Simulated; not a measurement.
**SiCl3 on the (100) surface of germanium (p(2x2) alternately buckled dimers; a constructed slab, bottom: dihydride, held), one in a cell of 66 Å², started at the site 'hollow Ge-Ge-Ge over Ge at depth 3.0 Å'**

Calculation: PBE (plane waves to 420 eV, PAW).

Slab: 44 atoms, 11.3 Å thick at the start with caps and adatoms under the adsorbate (thin: gaps and levels are the slab's own); k 3x3x1, smearing 0.01 eV, dipole-corrected; 24 atoms held, the rest relaxed; no symmetry held; spin-polarised, ending with about 0.8 μB a cell, a value that depends on the mesh; orders that need a larger cell were not tried, no spin-orbit, no U, no dispersion correction. The slab shows no gap over 0.04 eV on its mesh. At the end it is bonded to 2 Ge through Cl, not through Si. In PBE this state lies 1.06 eV over the lowest of the starts that converged ('top Ge #2').

```
Item                                                                                                                                                                                   Value
----------------------------------------------------------------------------------------------------------  --------------------------------------------------------------------------------
energy of the end state, in which the adsorbate is bound through another atom, against SiCl4(g) − ½ Cl2(g)                                                                     51.7 kcal/mol
work function of the top face                                                                                                                                                        5.21 eV
change of the work function                                                                                                                                                          0.67 eV
change of the step from the bottom to the top vacuum level, against the clean slab                                                                                                   0.64 eV
energy released by relaxation                                                                                                                                                        1.90 eV
height of the Si atom (not itself bonded to Ge) over the mean of the host atoms within 0.3 Å of the top one                                                                                               1.114 Å
largest move of a host atom                                                                                                                                                           0.71 Å
caution                                                                                                     the clean host was not checked against rearrangement in a larger or rattled cell
cost                                                                                                                                                               very roughly 6 core-hours
```

A negative adsorption energy means that the adsorbate is more stable on the surface than in its reference.
